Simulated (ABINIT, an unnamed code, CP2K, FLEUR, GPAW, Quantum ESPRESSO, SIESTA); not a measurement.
## Code comparison for AlTlF4 (P4/mmm, 6 atoms in the cell)

Self-consistent single point.

```
CELL_PARAMETERS angstrom
      3.63601     0.00000     0.00000
      0.00000     3.63601     0.00000
      0.00000     0.00000     6.30565
ATOMIC_POSITIONS crystal
  Al 0.00000 0.00000 0.00000
  Tl 0.50000 0.50000 0.50000
  F  0.00000 0.00000 0.71859
  F  0.00000 0.00000 0.28141
  F  0.50000 0.00000 0.00000
  F  0.00000 0.50000 0.00000
```

All programs got the same cell, k-point mesh and kind of occupations (some realise fixed ones as a very narrow smearing) (in the unnamed code's words: kpoints.mp_grid.grid = 9 9 5; scf.occupations.method = fixed); potentials, basis and cutoffs are each program's usual ones.

```tsv
code	model	pressure (GPa)	largest force (eV/Å)	gap on the mesh (eV)	k-points	cutoff
Quantum ESPRESSO	LDA (PZ), GBRV 1.5 ultrasoft (LDA) pseudopotentials	-3.70	0.043	4.291	45	40 Ry
ABINIT	LDA (PW92), norm-conserving pseudopotentials (PseudoDojo nc-sr-04 LDA standard)	-3.91	0.151	4.311	45	42 Ha
GPAW	LDA (Perdew-Wang 92), GPAW PAW datasets LDA (gpaw-data 1.0.1)	–	0.131	4.232	45	950 eV
unnamed code	LDA (PW92), PAW files made with PBE	-3.80	0.080	4.302	45	default
SIESTA	LDA PW92, numerical atomic orbitals TZP, PseudoDojo LDA standard norm-conserving potentials (rewritten from UPF to PSML)	-4.19	0.075	4.258	203	grid 300 Ry
FLEUR	LDA (Vosko-Wilk-Nusair), all-electron FLAPW (FLEUR), scalar-relativistic valence	–	0.040	4.369	45	Kmax 4.1 1/bohr
CP2K	LDA (Pade form), GPW, DZVP-MOLOPT-SR-GTH basis, GTH-PADE potentials (GTH_POTENTIALS)	-2.87	0.131	4.245	203	grid 550 Ry
```

A dash marks a value that a program does not give, or that is left out as unsure.

Gaps are read on the mesh. Another mesh or the band path gives a smaller gap, so these values are not converged in the mesh.

The spread over the programs that give each value: pressure within 1.32 GPa; largest force within 0.111 eV/Å in size alone (on the F atoms above and below Al it points towards Al in ABINIT and the unnamed code but away from Al in Quantum ESPRESSO and GPAW, so the forces themselves differ by more); gap on the mesh within 0.137 eV.

The starting cell comes from a database of computed structures (which also holds hypothetical and non-ambient phases and stackings), without a prior relaxation at this level. On the unnamed code's run: Spin-orbit coupling is off. In the base run, with a pressure of about -3 GPa the cell is away from its equilibrium volume at this level. Another mesh or the band path of this cell gives a smaller gap, so this value is not converged in the mesh.

Task: Why do the programs differ, and what cannot be compared?

Result: Differences of this kind can come from the potentials, where these differ, and from what each basis and cutoff leave unconverged. The zero of total energies and Fermi levels follows the potentials and each program's conventions, so they are not compared here. SIESTA and CP2K use small atom-centred bases, whose incompleteness enters pressures, forces and empty levels differently from a plane-wave cutoff. FLEUR treats all electrons, but the usual bases taken here (sphere radii, linearisation, local orbitals, empty states) were not tested for convergence, so the values are no reference for the others. The unnamed code's pressure is given at a fixed set of plane waves, as the other plane-wave codes print theirs; with its correction for the finite basis it is -3.32 GPa (the shift of 0.48 GPa shows how far the cutoff is from converged). The pressure of GPAW is left out: its cutoff lies under the one at which its stress was checked. The same LDA comes in different parametrisations, which differ slightly. The programs reduce the same mesh by symmetry to different extents, which changes the work and not the result.

Keys are those of the unnamed code.
